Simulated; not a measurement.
B on the Si site in alpha quartz (start: the Si site; 72-site cell, 2×2×2 Γ-centred sampling), O-rich (Δμ(Si) = -8.33 eV, Δμ(B) = -5.92 eV, bounded by B2O3 (P3_121); only phases computed here count, gases as isolated molecules at 0 K). These are PBE, PAW (plane waves to 420 eV) values and carry that method's errors: PBE tends to spread the hole of a neutral acceptor in quartz over several oxygens instead of trapping it on one. In charge state 0 (moment 1.0 μB) the formation energy is 1.84 eV. The crystal has 2.49 × 10^22 Si sites per cm³.

Problem. Estimate the equilibrium concentration of the neutral charge state alone (charged ones add to the total, depending on the Fermi level) at 900 K in the dilute limit, leaving out vibrational entropy and degeneracy.

Solution. kT = 0.0776 eV; c = N exp(−E_f / kT) = 2.49 × 10^22 × exp(−23.7) ≈ 1 × 10^12 cm^-3. An error of 0.2 eV in E_f moves this by a factor of 13.
